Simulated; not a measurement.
A structure of (MgS)6/(MgSe)6 wurtzite (0001) superlattice on MgSe (MgS and MgSe held in this type, which need not be the stable form) off equilibrium:

```
CELL_PARAMETERS angstrom
      4.25704     0.00000     0.00000
     -2.12852     3.68671     0.00000
      0.00000     0.00000    39.39882
ATOMIC_POSITIONS crystal
  Mg 0.33333 0.66667 0.00000
  S  0.33333 0.66667 0.05982
  Mg 0.66667 0.33333 0.07954
  S  0.66667 0.33333 0.13936
  Mg 0.33333 0.66667 0.15908
  S  0.33333 0.66667 0.21890
  Mg 0.66667 0.33333 0.23862
  S  0.66667 0.33333 0.29844
  Mg 0.33333 0.66667 0.31817
  S  0.33333 0.66667 0.37798
  Mg 0.66667 0.33333 0.39771
  S  0.66667 0.33333 0.45752
  Mg 0.33333 0.66667 0.47725
  Se 0.33333 0.66667 0.54277
  Mg 0.66667 0.33333 0.56437
  Se 0.66667 0.33333 0.62989
  Mg 0.33333 0.66667 0.65150
  Se 0.33333 0.66667 0.71702
  Mg 0.66667 0.33333 0.73862
  Se 0.66667 0.33333 0.80414
  Mg 0.33333 0.66667 0.82575
  Se 0.33333 0.66667 0.89127
  Mg 0.66667 0.33333 0.91287
  Se 0.66667 0.33333 0.97839
```

Level of theory: PBE (plane waves to 420 eV, PAW). No spin–orbit coupling. Its k-point mesh 9×9×1, Fermi–Dirac width 0.01 eV.

Question: What forces act on the atoms (eV/Å, in the order given), and what is the pressure?

Answer: 
```csv
atom,Fx,Fy,Fz
Mg1,0.000,0.000,-0.560
S2,0.000,0.000,0.886
Mg3,0.000,0.000,-0.835
S4,0.000,0.000,0.854
Mg5,0.000,0.000,-0.855
S6,0.000,0.000,0.855
Mg7,0.000,0.000,-0.855
S8,0.000,0.000,0.855
Mg9,0.000,0.000,-0.855
S10,0.000,0.000,0.855
Mg11,0.000,0.000,-0.858
S12,0.000,0.000,0.878
Mg13,0.000,0.000,-0.305
Se14,0.000,0.000,-0.015
Mg15,0.000,0.000,-0.021
Se16,0.000,0.000,0.008
Mg17,0.000,0.000,-0.008
Se18,0.000,0.000,0.008
Mg19,0.000,0.000,-0.008
Se20,0.000,0.000,0.008
Mg21,0.000,0.000,-0.008
Se22,0.000,0.000,0.008
Mg23,0.000,0.000,-0.005
Se24,0.000,0.000,-0.027
```

Pressure: -1.11 GPa.
